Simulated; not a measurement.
Take BN (space group P6_3/mmc, No. 194; a = 2.506 Å, c = 6.615 Å; layered, stacked along the Cartesian z axis) as the base. Axes: x lies along a and z along c of the hexagonal cell.

Computed with PBE-D3(BJ) (PAW; 420 eV plane waves; without spin-orbit coupling).

The change: the cell is compressed by 0.60 % along x with no lateral relaxation, atoms relaxed at fixed cell.

Q: Predict the stress tensor and what it implies for the stiffness.

A: Stress of the strained cell less that of the base (GPa, compression positive):
```
   5.36    0.00    0.00
   0.00    1.22    0.00
   0.00    0.00   -0.01
```

Then −Δσ_ii/ε with ε = -0.0060 gives relaxed-ion elastic constants: C11 ≈ 893 GPa and C12 ≈ 204 GPa.

Whether these cells are dynamically stable was not tested.
